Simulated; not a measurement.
Consider the strain energy of KTaO3, cell A over cell B. The value is E(A) − E(B), in meV per atom.

A: KTaO3 (distorted cubic perovskite, P4/mmm), 5 atoms in the cell, strained: lattice held at the given values, k-point mesh 7×7×8 on the run's own vectors.
```
KTaO3
1.0
    4.05480     0.00000     0.00000
    0.00000     4.05480     0.00000
    0.00000     0.00000     3.95893
K Ta O
1 1 3
Direct
  0.50000   0.50000   0.50000
  0.00000   0.00000   0.00000
  0.00000   0.50000   0.00000
  0.50000   0.00000   0.00000
  0.00000   0.00000   0.50000
```

B: KTaO3 (cubic perovskite, Pm-3m), 5 atoms in the cell, strained: lattice held at the given values, k-point mesh 7×7×7 on the run's own vectors.
```xyz
5
Lattice="3.9949 0.0000 0.0000 0.0000 3.9949 0.0000 0.0000 0.0000 3.9949" Properties=species:S:1:pos:R:3 pbc="T T T"
K      1.9974     1.9974     1.9974
Ta     0.0000     0.0000     0.0000
O      0.0000     1.9974     0.0000
O      1.9974     0.0000     0.0000
O      0.0000     0.0000     1.9974
```

All numbers come from an electronic-structure code, plane waves with PAW, its PAW set soft_1, cutoff 420 eV, 500 eV for r2SCAN. The structures are at rest with PBE, within the held lattices; other levels are single points on them. HSE06 runs on coarser k-point meshes, mended by the PBE difference between the two meshes. Neutral cells; Fermi-Dirac smearing of at most 0.05 eV in the solids, energies taken to zero width. The lattices are those relaxed with PBE or held as stated, so at other levels the solids can be strained, which adds to the spread. A dispersion term (D3(BJ), or D4 for r2SCAN) was computed beside these levels and is taken off wherever the name lacks it. Static lattices, no vibrational contributions. No structure search was made; lower ones may exist. Spin-orbit coupling is left out.

Problem. Estimate the value that HSE06 returns for this input.

Solution. 11 meV/atom for A less B, so KTaO3 (cubic perovskite, Pm-3m) (B) lies lower.

Problem. How does the value move with the functional?

Solution. 
```
Level   value (meV/atom)  less HSE06
------  ----------------  ----------
PBE                    2          -9
r2SCAN                10          -1
```

The levels span 9 meV/atom, from PBE (2) to HSE06 (11).
